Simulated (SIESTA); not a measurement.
Converging shifted k-point meshes: AlN (R3m, 2 atoms in the cell)

```xyz
2
Lattice="0.0000 2.2010 2.2010 2.2010 0.0000 2.2010 2.2010 2.2010 0.0000" Properties=species:S:1:pos:R:3 pbc="T T T"
Al     0.0289     0.0289     0.0289
N      1.1005     1.1005     1.1005
```

Level of theory: GGA PBEsol, numerical atomic orbitals DZP, PseudoDojo PBEsol standard norm-conserving potentials (rewritten from UPF to PSML) run with SIESTA.

Base settings: XC.functional = GGA; XC.authors = PBEsol; potentials = PseudoDojo PBEsol standard; PAO.BasisSize = DZP; PAO.EnergyShift = 0.01 Ry; MeshCutoff = 300 Ry; kgrid.MonkhorstPack = 7 7 7; OccupationFunction = FD; ElectronicTemperature = 50 meV; MaxSCFIterations = 150.

Shifted meshes do not hold Γ, so a gap read on them misses any band edge there.

Only quantities that move along the ladder and can be compared are tabulated.

Core times come from one kind of shared machine, to one figure; runs under 30 s give none.

The starting cell has typed, rounded lattice constants, without a prior relaxation at this level. Its lattice was rescaled by up to half a per cent. One atom was moved a little off its site on purpose. Values carry the incompleteness of an atom-centred basis.

| kgrid.MonkhorstPack | free energy less the last step's (meV/atom) | pressure (GPa) | largest difference of a force vector from the last step's (eV/Å) | gap on the mesh (eV) | core time / last (rough) |
|---|---|---|---|---|---|
| 2 2 2 shifted by 0.5 0.5 0.5 | 38.10 | -0.28 | 0.522 | 5.868 | – |
| 3 3 3 shifted by 0.5 0.5 0.5 | 2.15 | -1.04 | 0.142 | 4.554 | – |
| 4 4 4 shifted by 0.5 0.5 0.5 | 1.00 | -1.03 | 0.029 | 4.013 | – |
| 5 5 5 shifted by 0.5 0.5 0.5 | 0.18 | -1.03 | 0.010 | 3.704 | – |
| 6 6 6 shifted by 0.5 0.5 0.5 | 0.10 | -1.00 | 0.003 | 3.540 | – |
| 7 7 7 shifted by 0.5 0.5 0.5 | 0.00 | -1.00 | 0.000 | 3.422 | – |
| 8 8 8 shifted by 0.5 0.5 0.5 | 0.00 | -1.00 | 0.000 | 3.354 | 0.10 |
| 9 9 9 shifted by 0.5 0.5 0.5 | 0.00 | -1.00 | 0.000 | 3.296 | 0.1 |
| 10 10 10 shifted by 0.5 0.5 0.5 | 0.00 | -1.00 | 0.000 | 3.261 | 0.1 |
| 11 11 11 shifted by 0.5 0.5 0.5 | 0.00 | -1.00 | 0.000 | 3.229 | 0.2 |
| 12 12 12 shifted by 0.5 0.5 0.5 | 0.00 | -1.00 | 0.000 | 3.210 | 0.1 |
| 15 15 15 shifted by 0.5 0.5 0.5 | 0.00 | -1.00 | 0.000 | 3.167 | 0.2 |
| 18 18 18 shifted by 0.5 0.5 0.5 | 0.00 | -1.00 | 0.000 | 3.145 | 0.4 |
| 23 23 23 shifted by 0.5 0.5 0.5 | 0.00 | -1.00 | 0.000 | 3.124 | 0.9 |
| 25 25 25 shifted by 0.5 0.5 0.5 | 0.00 | -1.00 | 0.000 | 3.119 | 1 |

Coarsest kgrid.MonkhorstPack that holds the pressure within 0.1 GPa of the last step, with all finer ones: 3 3 3 shifted by 0.5 0.5 0.5; the step before is off by 0.71 GPa.

Coarsest kgrid.MonkhorstPack that holds the forces within 0.02 eV/Å of the last step, with all finer ones: 5 5 5 shifted by 0.5 0.5 0.5; the step before is off by 0.029 eV/Å.
